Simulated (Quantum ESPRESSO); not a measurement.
## A self-consistent single point of Nb2AsC (P6_3/mmc, 8 atoms in the cell) with Quantum ESPRESSO

Level of theory: LDA (PZ), GBRV 1.5 ultrasoft (LDA) pseudopotentials (plane waves; Quantum ESPRESSO).

Input:

```fortran
&CONTROL
   calculation = 'scf',
   prefix = 'scf',
   outdir = './out',
   pseudo_dir = './',
   tprnfor = .true.,
   tstress = .true.,
/
&SYSTEM
   ibrav = 4,
   celldm(1) = 6.2839930870,
   celldm(3) = 3.554098199281,
   nat = 8,
   ntyp = 3,
   ecutwfc = 40,
   ecutrho = 320,
   occupations = 'smearing',
   smearing = 'fermi-dirac',
   degauss = 0.0073499,
/
&ELECTRONS
   conv_thr = 1.0d-10,
   mixing_beta = 0.4,
/
ATOMIC_SPECIES
Nb    92.9064  nb_lda_v1.uspp.F.UPF
As    74.9216  as_lda_v1.uspp.F.UPF
C     12.0110  c_lda_v1.2.uspp.F.UPF
ATOMIC_POSITIONS {crystal}
Nb    0.3333333333    0.6666666667    0.4053300000
Nb    0.6666666667    0.3333333333    0.5946700000
Nb    0.6666666667    0.3333333333    0.9053300000
Nb    0.3333333333    0.6666666667    0.0946700000
As    0.6666666667    0.3333333333    0.2500000000
As    0.3333333333    0.6666666667    0.7500000000
C     0.0000000000    0.0000000000    0.5000000000
C     0.0000000000    0.0000000000    0.0000000000
K_POINTS {automatic}
8 8 2  0 0 0
```

Log, with long lists cut:

```
     G-vector sticks info
     --------------------
     sticks:   dense  smooth     PW     G-vecs:    dense   smooth      PW
     Sum         859     433    127                73789    26129    4303

     bravais-lattice index     =            4
     lattice parameter (alat)  =       6.2840  a.u.
     unit-cell volume          =     763.7780 (a.u.)^3
     number of atoms/cell      =            8
     number of atomic types    =            3
     number of electrons       =        70.00
     number of Kohn-Sham states=           42
     kinetic-energy cutoff     =      40.0000  Ry
     charge density cutoff     =     320.0000  Ry
     scf convergence threshold =      1.0E-10
     mixing beta               =       0.4000
     number of iterations used =            8  plain     mixing
     Exchange-correlation= SLA  PZ   NOGX NOGC
                           (   1   1   0   0   0   0   0)

     crystal axes: (cart. coord. in units of alat)
               a(1) = (   1.000000   0.000000   0.000000 )
               a(2) = (  -0.500000   0.866025   0.000000 )
               a(3) = (   0.000000   0.000000   3.554098 )

     reciprocal axes: (cart. coord. in units 2 pi/alat)
               b(1) = (  1.000000  0.577350 -0.000000 )
               b(2) = (  0.000000  1.154701  0.000000 )
               b(3) = (  0.000000 -0.000000  0.281365 )

     ./nb_lda_v1.uspp.F.UPF
     Pseudo is Ultrasoft + core correction, Zval = 13.0
     Using radial grid of  887 points,  6 beta functions with:
     Q(r) pseudized with  6 coefficients,  rinner =    1.000   1.000   1.000
                                                       1.000   1.000

     ./as_lda_v1.uspp.F.UPF
     Pseudo is Ultrasoft + core correction, Zval =  5.0
     Using radial grid of  875 points,  6 beta functions with:
     Q(r) pseudized with  8 coefficients,  rinner =    1.300   1.300   1.300
                                                       1.300   1.300

     ./c_lda_v1.2.uspp.F.UPF
     Pseudo is Ultrasoft + core correction, Zval =  4.0
     Using radial grid of  721 points,  4 beta functions with:
     Q(r) pseudized with  8 coefficients,  rinner =    1.100   1.100   1.100

     atomic species   valence    mass     pseudopotential
     Nb               13.00    92.90640     Nb( 1.00)
     As                5.00    74.92160     As( 1.00)
     C                 4.00    12.01100     C ( 1.00)

     24 Sym. Ops., with inversion, found (12 have fractional translation)

   Cartesian axes

     site n.     atom                  positions (alat units)
         1        Nb     tau(   1) = (  -0.0000000   0.5773503   1.4405826  )
         2        Nb     tau(   2) = (   0.5000000   0.2886751   2.1135156  )
         3        Nb     tau(   3) = (   0.5000000   0.2886751   3.2176317  )
         4        Nb     tau(   4) = (  -0.0000000   0.5773503   0.3364665  )
         5        As     tau(   5) = (   0.5000000   0.2886751   0.8885245  )
         6        As     tau(   6) = (  -0.0000000   0.5773503   2.6655736  )
         7        C      tau(   7) = (   0.0000000   0.0000000   1.7770491  )
         8        C      tau(   8) = (   0.0000000   0.0000000   0.0000000  )

     number of k points=    20  Fermi-Dirac smearing, width (Ry)=  0.0073
                       cart. coord. in units 2pi/alat
        k(    1) = (   0.0000000   0.0000000   0.0000000), wk =   0.0156250
        k(    2) = (   0.0000000   0.0000000  -0.1406827), wk =   0.0156250
        k(    3) = (   0.0000000   0.1443376   0.0000000), wk =   0.0937500
   [... 17 lines left out ...]

     Dense  grid:    73789 G-vectors     FFT dimensions: (  36,  36, 128)

     Smooth grid:    26129 G-vectors     FFT dimensions: (  25,  25,  90)

     Initial potential from superposition of free atoms

     starting charge      69.9909, renormalised to      70.0000

     Self-consistent Calculation

     iteration #  1     ecut=    40.00 Ry     beta= 0.40
     Davidson diagonalization with overlap
     ethr =  1.00E-02,  avg # of iterations =  2.0

     total energy              =    -574.70272205 Ry
     estimated scf accuracy    <       2.59709179 Ry

     iteration #  2     ecut=    40.00 Ry     beta= 0.40
     Davidson diagonalization with overlap
     ethr =  3.71E-03,  avg # of iterations =  3.1

     total energy              =    -575.39492174 Ry
     estimated scf accuracy    <       0.48142090 Ry

     iteration #  3     ecut=    40.00 Ry     beta= 0.40
     Davidson diagonalization with overlap
     ethr =  6.88E-04,  avg # of iterations =  2.5

     total energy              =    -575.46861881 Ry
     estimated scf accuracy    <       0.05520263 Ry

   [... 11 blocks of this kind left out ...]

     iteration # 15     ecut=    40.00 Ry     beta= 0.40
     Davidson diagonalization with overlap
     ethr =  4.76E-13,  avg # of iterations =  3.9

     total energy              =    -575.47582661 Ry
     estimated scf accuracy    <          1.4E-10 Ry

     iteration # 16     ecut=    40.00 Ry     beta= 0.40
     Davidson diagonalization with overlap
     ethr =  2.06E-13,  avg # of iterations =  2.8

     End of self-consistent calculation

          k = 0.0000 0.0000 0.0000 (  3261 PWs)   bands (ev):

   -39.0264 -39.0234 -38.9069 -38.9039 -15.5951 -15.5311 -15.0043 -15.0043
   -14.9995 -14.9995 -14.9739 -14.9022 -14.8813 -14.8813 -14.8764 -14.8764
     2.8219   3.4386   4.5514   5.6477   9.2068  10.4542  11.4581  11.4581
    11.6466  11.6466  12.5742  14.5030  14.8279  14.8279  15.1838  15.1838
    15.2045  15.2045  15.4024  16.6318  16.6964  16.6964  17.3993  17.3993
    17.8223  17.8223

          k = 0.0000 0.0000-0.1407 (  3272 PWs)   bands (ev):

   -39.0249 -39.0249 -38.9053 -38.9053 -15.5649 -15.5649 -15.0020 -15.0020
   -15.0020 -15.0020 -14.9362 -14.9362 -14.8788 -14.8788 -14.8788 -14.8788
     3.0614   3.0614   5.1422   5.1422   9.7757   9.7757  11.5466  11.5466
    11.5466  11.5466  13.4417  13.4417  15.0333  15.0333  15.0333  15.0333
    15.6479  15.6479  15.6479  15.6479  16.1481  16.1481  18.0032  18.0032
    18.0032  18.0032

   [... 18 blocks of this kind left out ...]

     the Fermi energy is    16.4416 ev

!    total energy              =    -575.47582661 Ry
     estimated scf accuracy    <          7.7E-11 Ry
     smearing contrib. (-TS)   =      -0.00795451 Ry
     internal energy E=F+TS    =    -575.46787210 Ry

     The total energy is F=E-TS. E is the sum of the following terms:
     one-electron contribution =    -103.13408354 Ry
     hartree contribution      =      89.53667696 Ry
     xc contribution           =    -143.21886075 Ry
     ewald contribution        =    -418.65160477 Ry

     convergence has been achieved in  16 iterations

     Forces acting on atoms (cartesian axes, Ry/au):

     atom    1 type  1   force =    -0.00000000    0.00000000    0.00833821
     atom    2 type  1   force =     0.00000000    0.00000000   -0.00833821
     atom    3 type  1   force =     0.00000000    0.00000000    0.00833821
     atom    4 type  1   force =     0.00000000    0.00000000   -0.00833821
     atom    5 type  2   force =     0.00000000   -0.00000000   -0.00000000
     atom    6 type  2   force =     0.00000000    0.00000000    0.00000000
     atom    7 type  3   force =    -0.00000000    0.00000000    0.00000000
     atom    8 type  3   force =     0.00000000   -0.00000000   -0.00000000

     Total force =     0.016676     Total SCF correction =     0.000039

          total   stress  (Ry/bohr**3)                   (kbar)     P=      -53.47
  -0.00041399  -0.00000000   0.00000000          -60.90       -0.00        0.00
  -0.00000000  -0.00041399   0.00000000           -0.00      -60.90        0.00
   0.00000000   0.00000000  -0.00026255            0.00        0.00      -38.62

   JOB DONE.
```

The run converged in 16 iterations.

The starting cell comes from a database of computed structures (which also holds hypothetical and non-ambient phases and stackings), without a prior relaxation at this level. Its lattice was rescaled by a random factor within 2.5 % of one. Spin polarisation is off. With a pressure of about -5 GPa the cell is away from its equilibrium volume at this level.

Cost on one core of a shared machine: roughly 60 s.
